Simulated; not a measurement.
# BeTe, response to strain

Consider BeTe in the zinc blende structure (space group F-43m, No. 216; a = 5.604 Å). Axes: x, y, z lie along the cube axes.

Strains are applied to the cell and any free atomic positions relax; under biaxial strain the out-of-plane vector relaxes too.

All numbers come from an electronic-structure code, PBEsol, PAW, cutoff 420 eV, scalar-relativistic without spin-orbit coupling.

Candidates:
(a) biaxial strain −0.50 %, plane normal [001], relaxed out of plane
(b) biaxial strain +3.00 %, plane normal [001], relaxed out of plane
(c) biaxial strain −1.50 %, plane normal [001], relaxed out of plane

Q: Order them by out-of-plane strain, highest first.

A: (c) biaxial strain −1.50 %, plane normal [001], relaxed out of plane (+1.20 %), (a) biaxial strain −0.50 %, plane normal [001], relaxed out of plane (+0.41 %), (b) biaxial strain +3.00 %, plane normal [001], relaxed out of plane (-2.48 %)

Whether these cells are dynamically stable was not tested.
